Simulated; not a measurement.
Adsorption energy and surface dipole of Cl on the 1x1 (100) surface of beta Ga2O3 (cut with top plane Ga + 2 O), one in a 1x1 cell, started at the site 'top Ga', worked from the runs' numbers; total energies count from the potentials' own zero.

Host crystal: beta Ga2O3, with a band gap (PBE, scalar-relativistic without spin-orbit coupling).

Calculation: PBE (plane waves to 420 eV, PAW).

Slab: 21 atoms, 10.2 Å thick at the start under the adsorbate (thin: gaps and levels are the slab's own); k 6x4x1, smearing 0.01 eV, dipole-corrected; 10 atoms held, the rest relaxed; start symmetry kept, larger cells not searched; spin-polarised, ending with about 0.7 μB a cell, a value that depends on the mesh; orders that need a larger cell were not tried, no spin-orbit, no U, no dispersion correction. The slab shows no gap over 0.04 eV on its mesh. At the end it is bonded to Ga. In PBE it is, or lies within 0.03 eV of, the lowest of the starts that converged.

```tsv
quantity	value
slab with the adsorbate	-38157.978 eV
clean slab, same cell and mesh	-37079.189 eV
reference, ½ Cl2(g)	-1079.444 eV
area of the cell	18.12 Å²
change of the step from the bottom to the top vacuum level	1.032 eV
```

Problem. What is the adsorption energy against this reference?

Solution. E(slab + adsorbate) − E(slab) − E(reference) = 0.66 eV, so in this state the adsorbate is less stable than in the reference, at a coverage of 5.52 a nm².

Problem. What dipole does adsorption add to the slab along the outward normal (Helmholtz relation, ε₀ = 0.005526 e/(V·Å))?

Solution. p = −ε₀·A·ΔV = -0.103 e·Å = -0.50 D; its negative end points to the vacuum, which raises the vacuum level.
